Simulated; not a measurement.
# Short convergence ladders for ScV₂Ga₄ (I4mm, 7 atoms in the cell)

```yaml
crystal:
  lattice:
    - [-3.23685, 3.23685, 2.58214]
    - [3.23685, -3.23685, 2.58214]
    - [3.23685, 3.23685, -2.58214]
  atoms:
    - { symbol: Sc, position: [0.00968, 0.00968, 0.00000] }
    - { symbol: V, position: [0.75000, 0.25000, 0.50000] }
    - { symbol: V, position: [0.25000, 0.75000, 0.50000] }
    - { symbol: Ga, position: [0.30087, 0.30087, 0.60174] }
    - { symbol: Ga, position: [0.69913, 0.69913, 0.39826] }
    - { symbol: Ga, position: [0.30087, 0.69913, 0.00000] }
    - { symbol: Ga, position: [0.69913, 0.30087, 0.00000] }
```

Base method: PBEsol, default PAW files made with PBE (plane waves).

Base settings: basis.ecutwfc = 420 eV; kpoints.mp_grid.grid = 6 6 6; hamiltonian.xc = pbesol; hamiltonian.pseudopotentials = {kind: paw} (the program's default PAW files); scf.occupations.method = gaussian; scf.occupations.width = 0.1 eV.

The count of work is k-points × plane waves × bands × iterations; it is no time. Core times come from one kind of shared machine, to one figure; runs under 30 s give none.

**The k-point mesh at a smearing width of 0.02 eV**

In this ladder: scf.occupations.width = 0.02 eV.

Only quantities that move along the ladder and can be compared are tabulated.

| kpoints.mp_grid.grid | free energy less the last step's (meV/atom) | largest difference of a force vector from the last step's (eV/Å) | count of work / last | core time / last (rough) |
|---|---|---|---|---|
| 3 3 3 | 4.31 | 0.233 | 0.011 | – |
| 4 4 4 | 4.95 | 0.116 | 0.024 | – |
| 5 5 5 | -0.41 | 0.002 | 0.033 | – |
| 6 6 6 | 1.42 | 0.023 | 0.047 | – |
| 7 7 7 | 1.20 | 0.015 | 0.062 | – |
| 11 11 11 | 0.69 | 0.015 | 0.23 | 0.2 |
| 16 16 16 | -0.01 | 0.004 | 0.63 | 0.6 |
| 19 19 19 | 0.00 | 0.000 | 1.0 | 1 |

Coarsest kpoints.mp_grid.grid that holds the free energy within 2 meV/atom of the last step, with all finer ones: 5 5 5, at 0.033 of the last step's count of work; the step before is off by 4.9 meV/atom.

Two neighbours can agree and both be off: 3 3 3 and 4 4 4 differ by 0.64 meV/atom in the free energy, yet lie 4.31 and 4.95 meV/atom from the last step.

**The width of Fermi-Dirac smearing**

In this ladder: kpoints.mp_grid.grid = 10 10 10; scf.occupations.method = fermi_dirac.

Narrow widths need finer meshes than wide ones, so the last steps can hold mesh noise.

Only quantities that move along the ladder and can be compared are tabulated; pressure and forces are left out, as mesh noise rules them at narrow widths.

| scf.occupations.width | free energy less the last step's (meV/atom) | energy extrapolated to zero width less the last step's (meV/atom) |
|---|---|---|
| 1 eV | -1119.55 | -20.83 |
| 0.5 eV | -262.48 | 18.79 |
| 0.3 eV | -80.77 | 8.39 |
| 0.2 eV | -28.29 | 2.94 |
| 0.1 eV | 0.00 | 0.00 |

Widest scf.occupations.width that holds the energy extrapolated to zero width within 2 meV/atom: not settled: the last two steps still differ by 2.9 meV/atom, over half the tolerance, so the ladder does not show it.

Widest scf.occupations.width that holds the free energy within 5 meV/atom: not settled: the last two steps still differ by 28 meV/atom, over half the tolerance, so the ladder does not show it.

The extrapolation to zero width removes most of the smearing's effect on the energy.

**The width of cold smearing**

In this ladder: kpoints.mp_grid.grid = 10 10 10; scf.occupations.method = cold.

Narrow widths need finer meshes than wide ones, so the last steps can hold mesh noise.

Only quantities that move along the ladder and can be compared are tabulated; pressure and forces are left out, as mesh noise rules them at narrow widths.

```tsv
scf.occupations.width	free energy less the last step's (meV/atom)
1 eV	25.16
0.5 eV	9.89
0.3 eV	2.72
0.2 eV	0.98
0.1 eV	0.00
```

Widest scf.occupations.width that holds the free energy within 5 meV/atom of the last step, with all finer ones: 0.3 eV; the step before is off by 9.9 meV/atom.

On the base run: the starting cell comes from a database of computed structures (which also holds hypothetical and non-ambient phases and stackings), without a prior relaxation at this level. Its lattice was rescaled by up to half a per cent. One atom was moved a little off its site on purpose. Spin polarisation is off. In the base run, with a pressure of about -3 GPa the cell is away from its equilibrium volume at this level. The program's pressure includes its estimate of the finite-basis (Pulay) stress.

Left out of this page: 4 runs of the series outside the window shown, repeating another row's setting, or not comparable.

Keys are those of the program.
